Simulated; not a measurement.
Consider KNbO3 in the cubic perovskite structure (space group Pm-3m, No. 221; a = 3.986 Å). Axes: x, y, z lie along the cube axes.

Level of theory: PBEsol (plane waves to 420 eV, PAW, without spin-orbit coupling).

Modification: an isotropic linear strain of +1.32 %; the atoms relax in the strained cell.

Task: Predict the stress tensor and what it implies for the stiffness.

Result: Stress of the strained cell less that of the base (GPa, compression positive):
```
  -6.85    0.00    0.00
   0.00   -6.85    0.00
   0.00    0.00   -6.85
```

Then B = −ΔP/(ΔV/V₀) with ΔV/V₀ = 0.0401 gives secant stiffness values (nonlinear terms included at this strain): B ≈ 171 GPa.

As a check, the harmonic strain energy −½ V₀ Δσ:ε is 11 meV/atom; the computed energy rise is 11 meV/atom.

No phonon test of stability was made. Many cubic perovskites are stable only at high temperature; tilts and polar distortions were not tested. This is not the structure that KNbO3 has at room temperature and ambient pressure.

The program is a code for electronic structure.
